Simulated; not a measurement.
## One structure in several materials: (110) film, 6 layers, bare, biaxial strain +1.5 %

These are PBE (plane waves to 420 eV, PAW) values and carry that method's errors.

Model cells with vacuum, each cut from its own PBE crystal and relaxed in the symmetry of the start; in-plane lattice held, smallest surface cell. Spin was allowed only where a name says so.

Spin-orbit coupling is left out.

| material | gap (eV) |
|---|---|
| InAs (zinc blende) | … |
| CdS (zinc blende, the less common polytype) | 1.49 |
| AlN (zinc blende, the less common polytype) | … |
| GaSb (zinc blende) | 0.47 |
| GaN (zinc blende, the less common polytype) | 1.33 |
| InSb (zinc blende) | 0.38 |

Question: Some entries are withheld; supply them.

Answer: 
- InAs (zinc blende), gap (eV): 0.48
- AlN (zinc blende, the less common polytype), gap (eV): 2.46
